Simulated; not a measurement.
Input:

```
GaSe
1.0
    3.76901     0.00000     0.00000
   -1.88451     3.39821     0.00000
    0.00000     0.00000    15.95971
Ga Se
4 4
Cartesian
  0.00000   2.23919   2.76399
  1.88451   1.15902  10.74385
  1.88451   1.15902  13.19571
  0.00000   2.23919   5.21586
  0.00000   2.31586   9.59900
  1.88451   1.08235   1.61915
  1.88451   1.08235   6.36071
  0.00000   2.31586  14.34056
```

No spin polarisation.

Computed with PBE-D3(BJ), PAW, 420 eV (no spin-orbit coupling). Settings: 10×10×2 k-points, 0.05 eV Fermi–Dirac smearing.

Problem. Predict the hole mass, gap character and stress.

Solution. The hole mass is 1.7 mₑ along x, 1.1 mₑ along y, 0.059 mₑ along z (at Γ) and the gap character is direct at Γ. The stress (xx, yy, zz, yz, xz, xy; compression positive) comes out as (-0.78, -3.41, -0.36, 0.00, 0.00, 0.00) GPa.

The cells carry an imposed strain or load. Masses are band curvatures over ±0.01 Å⁻¹ around the edge. No phonon test of stability was made. The cell was made from GaSe in the beta-GaS type structure (space group P6_3/mmc, No. 194; layered, stacked along the Cartesian z axis) by this change: uniaxial strain ε_yy = +4.11 %.
